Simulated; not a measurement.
Functionals compared on the (210) surface of diamond in its 1x1 cell, relaxed from an ideal cut (the real face may reconstruct), outermost plane spacing 0.40 Å in the ideal cut, in the program (plane waves, PAW). The structure was relaxed with PBE; the other rows are single points on it, each with its references at the same level. Cutoff 420 eV (500 eV for r2SCAN). Ionisation potential less electron affinity is the bulk band gap; PBE's edges come from a band calculation, the others move with the bulk's levels on the slab's mesh. HSE06 used the coarser mesh 5x4x1.

Model: 29-atom slab, 11.2 Å thick at the start, 8x7x1 mesh, Fermi-Dirac 0.025 eV, dipole correction, all atoms relaxed; held to the start's symmetry, so lower structures may exist; no spin, no spin-orbit, no U. These notes are the PBE run's.

A dash marks a value that is undefined for that row or was read on another mesh.

```json
[
 {"functional": "PBE", "surface energy (J/m²)": "5.70", "ionisation potential (eV)": "6.28", "electron affinity (eV)": "2.15", "gap of the slab on its k-mesh (eV)": "1.94", "highest filled level below the top vacuum level (eV)": "6.21", "rough cost of the single point": "–"},
 {"functional": "LDA", "surface energy (J/m²)": "6.41", "ionisation potential (eV)": "6.55", "electron affinity (eV)": "2.46", "gap of the slab on its k-mesh (eV)": "1.93", "highest filled level below the top vacuum level (eV)": "6.49", "rough cost of the single point": "very roughly 90 core-seconds"},
 {"functional": "PBEsol", "surface energy (J/m²)": "6.09", "ionisation potential (eV)": "6.29", "electron affinity (eV)": "2.29", "gap of the slab on its k-mesh (eV)": "1.94", "highest filled level below the top vacuum level (eV)": "6.26", "rough cost of the single point": "about 90 core-seconds (a rough figure)"},
 {"functional": "RPBE", "surface energy (J/m²)": "5.38", "ionisation potential (eV)": "6.16", "electron affinity (eV)": "2.03", "gap of the slab on its k-mesh (eV)": "1.94", "highest filled level below the top vacuum level (eV)": "6.10", "rough cost of the single point": "about 90 core-seconds (a rough figure)"},
 {"functional": "r2SCAN", "surface energy (J/m²)": "6.13", "ionisation potential (eV)": "6.43", "electron affinity (eV)": "2.09", "gap of the slab on its k-mesh (eV)": "2.08", "highest filled level below the top vacuum level (eV)": "6.39", "rough cost of the single point": "very roughly 5 core-minutes"},
 {"functional": "HSE06", "surface energy (J/m²)": "[?]", "ionisation potential (eV)": "[?]", "electron affinity (eV)": "[?]", "gap of the slab on its k-mesh (eV)": "–", "highest filled level below the top vacuum level (eV)": "–", "rough cost of the single point": "very roughly 26 core-minutes"}
]
```

### Question
What belongs in the gaps?

### Answer

- HSE06, surface energy (J/m²): 6.46
- HSE06, ionisation potential (eV): 6.84
- HSE06, electron affinity (eV): 1.57

The program is a code for electronic structure.
